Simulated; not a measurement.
Band offset of ZnS/ZnSe (110) on ZnSe by the potential line-up, from a (110) superlattice of 8 layers of ZnS and 10 of ZnSe (both in the zinc blende type), in-plane lattice that of ZnSe; the cell holds Zn18S8Se10. Offsets are the edge of ZnSe less that of ZnS.

Levels used, each named beside its values: PBE (plane waves to 420 eV, PAW); r2SCAN (plane waves to 500 eV, PAW); HSE06 (plane waves to 420 eV, PAW). Geometries and values that name no level are of the first. Scalar-relativistic, without spin–orbit coupling; PBE gaps are too small against experiment. Its k-point mesh 6×4×1, Fermi–Dirac width 0.01 eV. HSE06 ran on meshes of its own (5×4×5); its edges and gaps are taken over the mesh and over extra points off it, mostly where PBE has its edges.

```json
[
 {"quantity (eV)": "valence edge over the bulk's mean potential (HSE06)", "ZnS": "1.103", "ZnSe": "0.737"},
 {"quantity (eV)": "conduction edge over the same (HSE06)", "ZnS": "3.632", "ZnSe": "2.991"}
]
```

In the superlattice the mean electrostatic potential energy in ZnSe lies +0.712 eV against that in ZnS (PBE).

Work out the offsets and the type of alignment.

Valence: 0.737 − (1.103) + (+0.712) = +0.346 eV. Conduction: 2.991 − (3.632) + (+0.712) = +0.071 eV. The junction is type II (staggered).
